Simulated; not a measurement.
**LaFeAsO, magnetic orders**

Start from LaFeAsO (space group P4/nmm, No. 129; a = 3.966 Å, c = 8.478 Å; non-magnetic).

Each order is relaxed in cell and atoms; arrows give the starting signs on the magnetic atoms.

The values are results of an electronic-structure code, PBEsol, PAW, cutoff 420 eV, no spin-orbit coupling, not measurements.

Notes on the quantities. energy relative to the base: σ→0; to 0.01 eV only: unlike meshes or grids; space group: of the atoms, moments ignored.

| case | energy relative to the base | shortest interatomic distance | space group |
|---|---|---|---|
| base | 0.00 eV/atom | 2.307 Å | P4/nmm (No. 129) |
| ↑↓↑↓ start, q = (0, 0, 1/2), 16 atoms | 0.00 eV/atom | 2.307 Å | P4/nmm (No. 129) |
| ↑↓ start, q = (0, 0, 0), 8 atoms | 0.00 eV/atom | 2.307 Å | P4/nmm (No. 129) |
| ↑↓↑↓ start, q = (0, 1/2, 0), 16 atoms | 0.00 eV/atom | 2.307 Å | P4/nmm (No. 129) |
| ↑↓↑↓ start, q = (1/2, 1/2, 1/2), 16 atoms | -0.01 eV/atom | 2.333 Å | Cmme (No. 67) |
| non-magnetic | 0.00 eV/atom | 2.307 Å | P4/nmm (No. 129) |
| ↑↓↓↑ start, q = (0, 0, 1/2), 16 atoms | 0.00 eV/atom | 2.307 Å | P4/nmm (No. 129) |

Other magnetic orders, which the real material may have, were not ruled out. Stability against distortions was not tested. Starting moments died away, wholly or in part, for ↑↓↑↓ start, q = (0, 0, 1/2), 16 atoms, the base, ↑↓ start, q = (0, 0, 0), 8 atoms and ↑↓↑↓ start, q = (0, 1/2, 0), 16 atoms and more; another magnetic solution may exist. No Hubbard U is applied, and correlation can decide whether such a compound is a metal. Spin-polarised in the final run: ↑↓↑↓ start, q = (1/2, 1/2, 1/2), 16 atoms; the other runs are not.
